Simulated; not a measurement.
ZnCu2SnSe4, response to strain

Take ZnCu2SnSe4 (space group I-4, No. 82) as the base.

```
CELL_PARAMETERS angstrom
     -2.88182     2.88182     5.76298
      2.88182    -2.88182     5.76298
      2.88182     2.88182    -5.76298
ATOMIC_POSITIONS crystal
  Cu 0.00000 0.00000 0.00000
  Cu 0.75000 0.25000 0.50000
  Zn 0.25000 0.75000 0.50000
  Sn 0.50000 0.50000 0.00000
  Se 0.63874 0.62944 0.52864
  Se 0.10081 0.11010 0.47136
  Se 0.37056 0.89919 0.00930
  Se 0.88990 0.36126 0.99070
```

Cartesian axes are those of the cell as printed.

Strains are applied to the cell and any free atomic positions relax; under biaxial strain the out-of-plane vector relaxes too.

All numbers come from PBE, no SOC.

Notes on the quantities. pressure: mean of the normal stresses, compression positive; energy relative to the base: free energy F.

| case | pressure | shortest interatomic distance | energy relative to the base |
|---|---|---|---|
| base | 0.0 GPa | 2.433 Å | 0 meV/atom |
| biaxial strain −1.08 %, plane normal [001], relaxed out of plane | 0.5 GPa | 2.425 Å | +1.2 meV/atom |
| biaxial strain +0.45 %, plane normal [001], relaxed out of plane | -0.2 GPa | 2.436 Å | +0.2 meV/atom |
| isotropic strain +1.37 % | -2.1 GPa | 2.468 Å | +6.7 meV/atom |
| tensor shear ε_xy = +2.94 % | 0.0 GPa | (withheld) | (withheld) |

Some entries are withheld; estimate them.


- tensor shear ε_xy = +2.94 %, shortest interatomic distance: 2.424 Å
- tensor shear ε_xy = +2.94 %, energy relative to the base: +8.7 meV/atom

A case with no gap was solved on a k-mesh chosen for an insulator, which is coarse for it. Stability against distortions was not tested. All final runs are without spin polarisation.
